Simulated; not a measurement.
## MoTe2: element substitutions

Consider MoTe2 in the 2H-MoS2 type structure (space group P6_3/mmc, No. 194; a = 3.542 Å, c = 14.182 Å; layered, stacked along the Cartesian z axis).

Each row replaces one element on all its sites; cell and atoms are relaxed.

Method: r2SCAN+rVV10, PAW, 500 eV (no spin-orbit coupling), earlier PAW set.

```csv
change,volume per atom,band gap
base,25.68 Å³,0.87 eV
Te → Ge,17.91 Å³,zero
Mo → Pb,[?],zero
Te → S,18.08 Å³,1.01 eV
```

Q: Complete the table.

A: 
- Mo → Pb, volume per atom: 32.21 Å³

Spin-orbit coupling, missing from the scalar runs, can matter with Te. No phonon test of stability was made. As relaxed here, MoGe2 and PbTe2 are hypothetical phases, not in the database extracts checked. All final runs are without spin polarisation. MoGe2 changed shape or symmetry markedly on relaxing and may have left the parent's structure type. MoGe2 has a high density of states at the Fermi level and may be magnetic at this level.
